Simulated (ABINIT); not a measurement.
```
CELL_PARAMETERS angstrom
      4.16205     0.00000     0.00000
      0.00000     4.16205     0.00000
      0.00000     0.00000     2.64824
ATOMIC_POSITIONS crystal
  Si 0.50000 0.50000 0.50000
  Si 0.00000 0.00000 0.00000
  O  0.69316 0.69316 0.00000
  O  0.30684 0.30684 0.00000
  O  0.80684 0.19316 0.50000
  O  0.19316 0.80684 0.50000
```

Method of the run: PBE, PAW (JTH v2.0 PBE PAW) (plane waves; ABINIT 10.0.3).

The set-up and first iterations of an ABINIT log for SiO2 (P4_2/mnm, 6 atoms in the cell):

```
 DATASET    1 : space group P4_2/m n m (#136); Bravais tP (primitive tetrag.)

 DATASET    2 : space group P4_2/m n m (#136); Bravais tP (primitive tetrag.)

 -outvars: echo values of preprocessed input variables --------
            acell      7.8651403206E+00  7.8651403206E+00  5.0044464444E+00 Bohr
           diemac      9.00000000E+00
             ecut      2.40000000E+01 Hartree
           enunit           2
           getden1          0
           getden2          1
             iscf1         17
             iscf2         -2
              ixc     -101130
           jdtset        1    2
           kptopt1          1
           kptopt2         -7
         kptrlatt        4    0    0      0    4    0      0    0    6
          kptrlen1     3.00266787E+01
          kptrlen2     3.00000000E+01
            natom           6
            nband1         20
            nband2         24
           nbdbuf1          0
           nbdbuf2          2
   [... lines left out ...]
                       6.9316000000E-01  6.9316000000E-01  0.0000000000E+00
                       3.0684000000E-01  3.0684000000E-01  0.0000000000E+00
                       8.0684000000E-01  1.9316000000E-01  5.0000000000E-01
                       1.9316000000E-01  8.0684000000E-01  5.0000000000E-01
            znucl       14.00000    8.00000

== DATASET  1 ==================================================================

 Real(R)+Recip(G) space primitive vectors, cartesian coordinates (Bohr,Bohr^-1):
 R(1)=  7.8651403  0.0000000  0.0000000  G(1)=  0.1271433  0.0000000  0.0000000
 R(2)=  0.0000000  7.8651403  0.0000000  G(2)=  0.0000000  0.1271433  0.0000000
 R(3)=  0.0000000  0.0000000  5.0044464  G(3)=  0.0000000  0.0000000  0.1998223
 Unit cell volume ucvol=  3.0957722E+02 bohr^3
 Angles (23,13,12)=  9.00000000E+01  9.00000000E+01  9.00000000E+01 degrees

 Coarse grid specifications (used for wave-functions):

 getcut: wavevector=  0.0000  0.0000  0.0000  ngfft=  36  36  24
         ecut(hartree)=     24.000   => boxcut(ratio)=   2.07551

 Fine grid specifications (used for densities):

 getcut: wavevector=  0.0000  0.0000  0.0000  ngfft=  50  50  32
         ecut(hartree)=     48.000   => boxcut(ratio)=   2.03835

   8.90629175E+02                                ecore*ucvol(ha*bohr**3)

_setup2: Arith. and geom. avg. npw (full set) are    1737.365    1737.336
--- !BeginCycle
solver: {iscf: 17, nstep: 50, nline: 4, wfoptalg: 10, }
tolerances: {toldfe: 1.00E-09, }
...

     iter   Etot(hartree)      deltaE(h)  residm     nres2
 ETOT  1  -72.778820020881    -7.278E+01 5.481E-01 7.755E+01
 ETOT  2  -72.863499462210    -8.468E-02 5.217E-02 2.654E+01
 ETOT  3  -72.834002964108     2.950E-02 4.979E-02 1.990E+00
 ETOT  4  -72.834917094095    -9.141E-04 8.386E-03 1.075E-01
 ETOT  5  -72.835053327131    -1.362E-04 3.602E-03 1.256E-03
```

Will this run converge, and how will it end?

The self-consistent ground state (dataset 1) converges in 17 iterations. The band structure at fixed density (dataset 2) then narrowly misses its strict threshold: after 50 steps the largest residual at k-point 20 is 2.2e-12, against the 1e-12 asked for (tolwfr). ABINIT warns of this and still completes, with the bands printed. The log goes on:
```
   [... 8 lines left out ...]
 ETOT 14  -72.835092853135    -4.533E-09 6.595E-05 3.214E-10
 ETOT 15  -72.835092854892    -1.757E-09 5.924E-05 4.271E-11
 ETOT 16  -72.835092855579    -6.872E-10 5.971E-05 3.603E-11
 ETOT 17  -72.835092855850    -2.708E-10 5.122E-05 2.609E-12
 At SCF step   17, etot is converged :
  for the second time, diff in etot=  2.708E-10 < toldfe=  1.000E-09

 Cartesian components of stress tensor (hartree/bohr^3)
  sigma(1 1)= -4.34811708E-04  sigma(3 2)=  0.00000000E+00
  sigma(2 2)= -4.34811708E-04  sigma(3 1)=  0.00000000E+00
  sigma(3 3)= -5.25069840E-04  sigma(2 1)=  0.00000000E+00

 ----iterations are completed or convergence reached----

 reduced coordinates (array xred) for    6 atoms
       0.500000000000      0.500000000000      0.500000000000
       0.000000000000      0.000000000000      0.000000000000
       0.693160000000      0.693160000000      0.000000000000
       0.306840000000      0.306840000000      0.000000000000
       0.806840000000      0.193160000000      0.500000000000
       0.193160000000      0.806840000000      0.500000000000
 cartesian forces (eV/Angstrom) at end:
    1      0.00000000000000    -0.00000000000000    -0.00000000000000
   [... lines left out ...]
 Fermi (or HOMO) energy (hartree) =   0.30777   Average Vxc (hartree)=  -0.45281
 Fermi (or HOMO) energy (eV) =   8.37493   Average Vxc (eV)= -12.32153
total_energy        : -7.28350923470538E+01
-Cartesian components of stress tensor (GPa)         [Pressure=  1.3678E+01 GPa]
 Unit cell volume ucvol=  3.0957722E+02 bohr^3
 scprqt:  WARNING -
   [... lines left out ...]

 ----iterations are completed or convergence reached----

 reduced coordinates (array xred) for    6 atoms
       0.500000000000      0.500000000000      0.500000000000
       0.000000000000      0.000000000000      0.000000000000
       0.693160000000      0.693160000000      0.000000000000
       0.306840000000      0.306840000000      0.000000000000
       0.806840000000      0.193160000000      0.500000000000
       0.193160000000      0.806840000000      0.500000000000

 Calculation completed.
```

The starting cell comes from a database of computed structures (which also holds hypothetical and non-ambient phases and stackings), without a prior relaxation at this level. Its lattice was rescaled by a random factor within 2.5 % of one.

The run was DFT, PBE, plane waves, PAW (JTH v2.0 PBE PAW). Main settings of its input:

| setting | value |
|---|---|
| pseudos | [Si.GGA_PBE-JTH.xml, O.GGA_PBE-JTH.xml] |
| ecut | 24 Ha |
| pawecutdg | 48 Ha |
| pawxcdev | 0 |
| occopt | 1 |
| ngkpt | 4 4 6 |
| nshiftk | 1 |
| shiftk | 0 0 0 |
| potentials | JTH v2.0 PBE PAW |
| nband | 20 |
| kptopt | 1 |
| nstep | 50 |
